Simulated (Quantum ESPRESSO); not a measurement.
A user runs Quantum ESPRESSO on MgSi (C2/m, 12 atoms in the cell) and asks whether the run is sound. The aim is a self-consistent single point with DFT, LDA (PZ), plane waves, GBRV 1.5 ultrasoft (LDA) pseudopotentials.

Input as run:

```fortran
&CONTROL
  calculation = 'scf',
  prefix = 'scf',
  outdir = './tmp',
  pseudo_dir = './',
  tprnfor = .true.,
  tstress = .true.,
/
&SYSTEM
  ibrav = 0,
  nat = 11,
  ntyp = 2,
  ecutwfc = 40,
  ecutrho = 200,
  occupations = 'smearing',
  smearing = 'gauss',
  degauss = 0.0147,
/
&ELECTRONS
  conv_thr = 1e-8,
  mixing_beta = 0.4,
/
ATOMIC_SPECIES
Mg    24.3050  mg_lda_v1.4.uspp.F.UPF
Si    28.0850  si_lda_v1.uspp.F.UPF
CELL_PARAMETERS {angstrom}
   4.5666650000    -2.2210500000     0.0000000000
   4.5666650000     2.2210500000     0.0000000000
  -2.4381020000     0.0000000000    11.5900750000
ATOMIC_POSITIONS {crystal}
Mg    0.1282300000    0.1282300000    0.4154000000
Mg    0.8717700000    0.8717700000    0.5846000000
Mg    0.4804300000    0.4804300000    0.7920000000
Mg    0.5195700000    0.5195700000    0.2080000000
Mg    0.7767200000    0.7767200000    0.0973800000
Mg    0.2232800000    0.2232800000    0.9026200000
Si    0.8181100000    0.8181100000    0.3396700000
Si    0.1818900000    0.1818900000    0.6603300000
Si    0.9081200000    0.9081200000    0.9047600000
Si    0.0918800000    0.0918800000    0.0952400000
Si    0.5768100000    0.5768100000    0.5917400000
Si    0.4231900000    0.4231900000    0.4082600000
K_POINTS {automatic}
4 4 2  1 1 1
```

Output, abridged:

```
     Message from routine setup:
     using ibrav=0 with symmetry is DISCOURAGED, use correct ibrav instead
     G-vector sticks info
     --------------------
     sticks:   dense  smooth     PW     G-vecs:    dense   smooth      PW
   [... lines left out ...]

     number of k points=    10  Gaussian smearing, width (Ry)=  0.0147
                       cart. coord. in units 2pi/alat
        k(    1) = (   0.1390002   0.0000000   0.1387766), wk =   0.1250000
        k(    2) = (   0.1390002   0.0000000  -0.0802961), wk =   0.1250000
        k(    3) = (   0.2780004   0.2857961   0.1680169), wk =   0.2500000
        k(    4) = (   0.2780004   0.2857961  -0.0510559), wk =   0.2500000
        k(    5) = (  -0.1390002  -0.5715921   0.0802961), wk =   0.2500000
        k(    6) = (  -0.1390002  -0.5715921  -0.1387766), wk =   0.2500000
        k(    7) = (   0.0000000  -0.2857961   0.1095364), wk =   0.2500000
        k(    8) = (   0.4170006   0.0000000   0.1972571), wk =   0.1250000
        k(    9) = (   0.4170006   0.0000000  -0.0218156), wk =   0.1250000
        k(   10) = (   0.0000000  -0.8573882   0.1095364), wk =   0.2500000

     Dense  grid:    75747 G-vectors     FFT dimensions: (  45,  45, 108)

     Smooth grid:    54283 G-vectors     FFT dimensions: (  40,  40,  96)

     Initial potential from superposition of free atoms

     starting charge      78.1958, renormalised to      80.0000
     Self-consistent Calculation

     iteration #  1     ecut=    40.00 Ry     beta= 0.40

     total energy              =    -798.21042770 Ry
     estimated scf accuracy    <       1.25499536 Ry

     iteration #  2     ecut=    40.00 Ry     beta= 0.40

     total energy              =    -798.04631437 Ry
     estimated scf accuracy    <       1.72750785 Ry

     iteration #  3     ecut=    40.00 Ry     beta= 0.40

     total energy              =    -798.25586927 Ry
     estimated scf accuracy    <       2.19262258 Ry

   [... 7 blocks of this kind left out ...]

     iteration # 11     ecut=    40.00 Ry     beta= 0.40

     total energy              =    -798.40381260 Ry
     estimated scf accuracy    <       0.00000012 Ry

     iteration # 12     ecut=    40.00 Ry     beta= 0.40
     End of self-consistent calculation

     the Fermi energy is     5.4827 ev

!    total energy              =    -798.40381260 Ry
     estimated scf accuracy    <          9.0E-09 Ry
     smearing contrib. (-TS)   =      -0.00582564 Ry
     internal energy E=F+TS    =    -798.39798696 Ry

     convergence has been achieved in  12 iterations

     Forces acting on atoms (cartesian axes, Ry/au):

     atom    1 type  1   force =     0.00921210    0.00000000   -0.00642333
     atom    2 type  1   force =    -0.00170088    0.00000000   -0.01128312
     atom    3 type  1   force =     0.00000750    0.00000000   -0.00296436
     atom    4 type  1   force =    -0.00736451    0.00000000    0.01895452
   [... lines left out ...]

     Total force =     0.046353     Total SCF correction =     0.000131

          total   stress  (Ry/bohr**3)                   (kbar)     P=      -48.29
  -0.00031579   0.00000000   0.00004855          -46.45        0.00        7.14
   0.00000000  -0.00048510   0.00000000            0.00      -71.36        0.00
   0.00004855   0.00000000  -0.00018388            7.14        0.00      -27.05

   JOB DONE.
```

### Question
Is anything amiss in this input, and did it matter?

### Answer
The run is not sound. The fault is an atom count that does not match the list of atoms. The program trusts the stated count: too many runs off the end of the list, too few drops the atoms past the count. Here the last Si was left out, so the run was of Mg6Si5, with only a warning in the log. To fix it, make the count match the list. The run converged in 12 iterations without an error; against the sound input the pressure goes from -2.97 to -4.83 GPa and the largest force goes from 0.308 to 0.525 eV/Å. The full log also holds: “Warning: card SI    0.4231900000    0.4231900000    0.4082600000 ignored”.

The sound input it was made from differs as follows (other fixes are possible):
```diff
-  nat = 11,
+  nat = 12,
```

With that input, the run converged in 12 iterations: free energy E − TS -10994.8152 eV; Fermi level (on the code's own zero) 6.65 eV; pressure -2.97 GPa; largest force (vector length) 0.308 eV/Å (DFT, LDA (PZ), plane waves, GBRV 1.5 ultrasoft (LDA) pseudopotentials).

On the sound input: the starting cell comes from a database of computed structures (which also holds hypothetical and non-ambient phases and stackings), without a prior relaxation at this level. Without a gap this mesh is coarse (it stands for a supercell whose shortest vector is 18 Å).
